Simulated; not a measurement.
Take ZrS2 in the CdI2 type structure (space group P-3m1, No. 164; a = 3.6743 Å, c = 5.8603 Å; layered, stacked along the Cartesian z axis) as the base. Axes: x lies along a and z along c of the hexagonal cell.

Calculations: unnamed code, r2SCAN+rVV10, PAW, cutoff 500 eV, without spin-orbit coupling.

For the base:

```
Quantity   Result
--------  -------
Band gap  1.17 eV
```

The change: uniaxial strain ε_zz = +1.98 %, all other strain components held at zero, atoms relaxed at fixed cell.

Problem. How does this affect the band gap?

Solution. The band gap increases by 0.08 eV (1.17 eV → 1.25 eV).

Problem. How does this affect the stress?

Solution. The stress (xx, yy, zz, yz, xz, xy; compression positive) is (-0.13, -0.13, -0.61, 0.00, 0.00, 0.00) GPa.

No phonon test of stability was made.
